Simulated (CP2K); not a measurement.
Input and output of a self-consistent single point for ZrSe₂ (P-3m1, 3 atoms in the cell) (CP2K).

Computed with PBE, GPW, DZVP-MOLOPT-SR-GTH basis, GTH-PBE potentials (GTH_POTENTIALS) (CP2K).

The change in words: lattice scaled by 0.98. Reference geometry:
```xyz
3
Lattice="3.7429 0.0000 0.0000 -1.8715 3.2415 0.0000 0.0000 0.0000 6.2854" Properties=species:S:1:pos:R:3 pbc="T T T"
Zr     0.0000     0.0000     0.0000
Se     1.8715     1.0805     4.7510
Se     0.0000     2.1610     1.5344
```

Reference input (self-consistent single point, DFT PBE, GPW, DZVP-MOLOPT-SR-GTH basis, GTH-PBE potentials (GTH_POTENTIALS)): CUTOFF = 500 Ry; REL_CUTOFF = 60 Ry; SMEAR/METHOD = FERMI_DIRAC; ELECTRONIC_TEMPERATURE = 580.23 K; KPOINTS/SCHEME = MONKHORST-PACK 8 8 4; GAMMA_CENTERED = T; XC_FUNCTIONAL = PBE; Zr/BASIS_SET = DZVP-MOLOPT-SR-GTH-q12; Zr/POTENTIAL = GTH-PBE-q12; Se/BASIS_SET = DZVP-MOLOPT-SR-GTH-q6; Se/POTENTIAL = GTH-PBE-q6; METHOD = GPW. This run's input differs from it in these lines:

```diff
@@ -64,4 +64,4 @@
     &CELL
-      ABC 3.74293000 3.74293046 6.28535200
-      ALPHA_BETA_GAMMA 90.00000000 90.00000000 119.99999590
+      ABC 3.66807100 3.66807240 6.15964500
+      ALPHA_BETA_GAMMA 90.00000000 90.00000000 119.99999637
       PERIODIC XYZ
```

Output (repeated stretches shortened):

```
 SCF WAVEFUNCTION OPTIMIZATION

  Step     Update method      Time    Convergence         Total energy    Change
     1 NoMix/Diag. 0.30E+00      -     1.91693122       -66.5112589211 -6.65E+01
     2 Broy./Diag. 0.30E+00      -     0.03176347       -66.2404009661  2.71E-01
     3 Broy./Diag. 0.30E+00      -     0.08559014       -66.1094079907  1.31E-01
     4 Broy./Diag. 0.30E+00      -     0.02103380       -66.0019944591  1.07E-01
     5 Broy./Diag. 0.30E+00      -     0.01488105       -66.0715766988 -6.96E-02
     6 Broy./Diag. 0.30E+00      -     0.00541442       -66.0950708000 -2.35E-02
   [... 9 lines left out ...]
    16 Broy./Diag. 0.30E+00      -     0.00000104       -66.1193059516 -2.13E-05
    17 Broy./Diag. 0.30E+00      -     0.00000019       -66.1193118893 -5.94E-06
    18 Broy./Diag. 0.30E+00      -     0.00000023       -66.1193100011  1.89E-06
    19 Broy./Diag. 0.30E+00      -     0.00000002       -66.1193092040  7.97E-07
  *** SCF run converged in    19 steps ***

  Overlap energy of the core charge distribution:               0.00000000012965
  Self energy of the core charge distribution:               -126.25418965999854
  Core Hamiltonian energy:                                     28.32888144432771
  Hartree energy:                                              42.01034704189208
  Exchange-correlation energy:                                -10.20431405278399
  Electronic entropic energy:                                  -0.00003397758875
  Fermi energy:                                                 0.23454404943592

  Total energy:                                               -66.11930920402112
  Total energy (extrapolated to T->0):                        -66.11929221522675

                     Mulliken Population Analysis

   [... lines left out ...]

 STRESS| Analytical stress tensor [bar]
 STRESS|                        x                   y                   z
 STRESS|      x        1.17209640028E+05  -3.99191087728E-01   9.87099221190E-01
 STRESS|      y       -3.99191087728E-01   1.17208296134E+05  -8.43131605682E-01
 STRESS|      z        9.87099221190E-01  -8.43131605682E-01   1.19405197116E+05
 STRESS| 1/3 Trace                                             1.17941044426E+05
```

The run converged in 19 iterations. Against the reference run the free energy goes up by 78.3 meV/atom, the pressure goes from 5.29 to 11.79 GPa, the largest force goes from 0.777 to 1.593 eV/Å and no gap could be read off the occupations, against 0.37 eV before. That doesn't show that the gap has closed: the Fermi-Dirac smearing at 580 K partly fills levels across a small gap, and the electronic entropy term stays very small here.

The starting cell comes from a database of computed structures (which also holds hypothetical and non-ambient phases and stackings), without a prior relaxation at this level. Its lattice was rescaled by a random factor within 2.5 % of one. For this run, on top of that: lattice scaled by 0.98. Values carry the incompleteness of an atom-centred basis. With a pressure of about 12 GPa the cell is away from its equilibrium volume at this level. Forces in this geometry exceed 1 eV/Å.

Cost on one core of a shared machine: roughly 90 s.
